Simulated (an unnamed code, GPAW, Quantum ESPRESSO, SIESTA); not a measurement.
MgMnCoO4 (P1, 7 atoms in the cell) computed with different codes at matched settings

Self-consistent single point.

```yaml
crystal:
  lattice:
    - [2.93100, 0.00000, 0.00000]
    - [0.21411, 5.21366, 0.00000]
    - [0.10987, 1.42991, 5.03928]
  atoms:
    - { symbol: Mg, position: [0.47399, 0.30015, 0.29112] }
    - { symbol: Mn, position: [0.50693, 0.96816, 0.96722], spin: 4.0 }
    - { symbol: Co, position: [0.96321, 0.57791, 0.58703], spin: 3.0 }
    - { symbol: O, position: [0.50997, 0.67994, 0.28787] }
    - { symbol: O, position: [0.02403, 0.81669, 0.81987] }
    - { symbol: O, position: [0.99131, 0.14167, 0.13123] }
    - { symbol: O, position: [0.49359, 0.28676, 0.67304] }
```
(The spins are starting values, not results.)

All programs got the same cell, k-point mesh and kind of occupations, and the same starting moments (in the unnamed code's words: kpoints.mp_grid.grid = 4 3 3; magnetization.spin_polarized = true; scf.occupations.method = fermi_dirac; scf.occupations.width = 0.05 eV); potentials, basis and cutoffs are each program's usual ones.

| code | model | pressure (GPa) | largest force (eV/Å) | size of the net moment (μB/atom) | k-points | cutoff |
|---|---|---|---|---|---|---|
| unnamed code | LDA (PW92), PAW files made with PBE | -18.04 | 0.433 | 0.01 | 19 | default |
| SIESTA | LDA PW92, numerical atomic orbitals TZP, PseudoDojo LDA standard norm-conserving potentials (rewritten from UPF to PSML) | -19.64 | 0.515 | 0.85 | 20 | grid 400 Ry |
| GPAW | LDA (Perdew-Wang 92), GPAW PAW datasets LDA (gpaw-data 1.0.1) | – | 0.387 | 0.85 | 19 | 900 eV |
| Quantum ESPRESSO | LDA (PZ), GBRV 1.5 ultrasoft (LDA) pseudopotentials | -17.01 | 0.415 | 0.85 | 19 | 50 Ry |

Size of the force on each atom (eV/Å): Sizes of forces hide their directions.

```
code                Mg1    Mn2    Co3     O4     O5     O6     O7
----------------  -----  -----  -----  -----  -----  -----  -----
unnamed           0.285  0.198  0.243  0.334  0.355  0.209  0.433
SIESTA            0.456  0.144  0.312  0.415  0.249  0.515  0.426
GPAW              0.314  0.027  0.173  0.310  0.275  0.387  0.322
Quantum ESPRESSO  0.334  0.043  0.179  0.355  0.259  0.415  0.354
```

A dash marks a value that a program does not give, or that is left out as unsure.

The net moments differ, which can mean other magnetic states; other values may part for that reason too.

The spread over the programs that give each value: pressure within 2.63 GPa; largest force within 0.128 eV/Å; size of the net moment within 0.84 μB/atom.

The starting cell comes from a database of computed structures (which also holds hypothetical and non-ambient phases and stackings), without a prior relaxation at this level. On the unnamed code's run: The magnetic order is the one reached from the typed start; others were not searched systematically. The program warned that a starting moment was not kept. In the base run, with a pressure of about -17 GPa the cell is away from its equilibrium volume at this level. Without a gap this mesh is coarse (it stands for a supercell whose shortest vector is 12 Å).

Problem. Why do the programs differ, and what cannot be compared?

Solution. First, the magnetic states differ: the unnamed code ended with the Mn and Co moments antiparallel (about 2.5 and -2.3 μB), the other programs with them parallel, as they were started. So the unnamed code's moment, forces and pressure can't be compared with the others' as a test of the codes. Further differences can come from the potentials, where these differ, and from what each basis and cutoff leave unconverged. The valence holds different numbers of electrons (unnamed code 66, SIESTA 66, GPAW 58, Quantum ESPRESSO 66). The zero of total energies and Fermi levels follows the potentials and each program's conventions, so they are not compared here. SIESTA uses small atom-centred bases, whose incompleteness enters pressures, forces and empty levels differently from a plane-wave cutoff. The unnamed code's pressure is given at a fixed set of plane waves, as the other plane-wave codes print theirs; with its correction for the finite basis it is -17.37 GPa (the shift of 0.67 GPa shows how far the cutoff is from converged). The pressure of GPAW is left out: its cutoff lies under the one at which its stress was checked. The same LDA comes in different parametrisations, which differ slightly. Site moments depend on each program's spheres or projections; the total moment of the cell does not. The programs reduce the same mesh by symmetry to different extents, which changes the work and not the result. In the pressure, SIESTA (by 2.11) lies more than 1 GPa from the median of the plane-wave programs. In the force vectors, the unnamed code (by 0.234) and SIESTA (by 0.277) lie more than 0.08 eV/Å from the median of the plane-wave programs. Both medians include the unnamed code's run in the other magnetic state.

The shared mesh is coarse (it stands for a supercell whose shortest vector is 12 Å), so the values are not converged in it.

Left out of this page: ABINIT and FLEUR (stopped by limits of time or memory).

Keys are those of the unnamed code.
